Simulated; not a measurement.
# Ir: energy against strain

Ir (fcc, Fm-3m, 14.508 Å³/atom at rest) under an equal strain ε in the (001) plane with the normal axis free, as in a coherent film. PBE in a plane-wave DFT program (PAW, default set), 420 eV, 29×29×29 Γ-centred mesh, Fermi-Dirac smearing 0.10 eV; ions are relaxed within the symmetry of each cell.

Here s stands for strain and y for E less E0.

```csv
strain (%),E less E0 (meV/atom)
-3.00,?
-1.50,13.02
-1.00,5.57
-0.50,1.28
0.00,0.00
0.50,1.59
1.00,5.92
1.50,12.85
```

Q: Fit y against s with a parabola, and predict the withheld value at s = -3.00.

A: Least squares gives y = -0.002 + 0.0357·s + 5.7495·s². Residuals (row less fit): 0.139, -0.142, -0.138, 0.002, 0.137, 0.137, -0.138; standard error 0.169 (degrees of freedom: 4). Twice the quadratic coefficient over the volume, 2 × 5.7495 meV × 10⁴ × 0.1602 / 14.508 Å³, is twice the biaxial elastic modulus of this plane = 1270 ± 16 GPa. At the withheld row, y = -0.002 + 0.0357 × (-3.0) + 5.7495 × (-3.0)² = 51.636 meV/atom. The calculation gives 55.96 meV/atom, 4.324 meV/atom above the prediction (7.7 % of the range of y in the table). The row lies outside the fitted rows, so this is an extrapolation. From the scatter of the fitted rows alone, a prediction at this place has a standard error of 0.648 meV/atom, so the miss is 6.7 times that.

One order more, fitted to all 13 runs of the series, follows each within 0.04, so the miss is the next term of a smooth law. In a metal these values are sensitive to mesh and smearing; energies are taken to zero smearing, stresses follow the free energy. Rows are the converged runs of the series near zero and its far end; series whose fitted rows scatter by over a few per cent of the range, as at a crossing or softening among them, aren't shown in this form. Most that stay on the fit to the last digits aren't either.
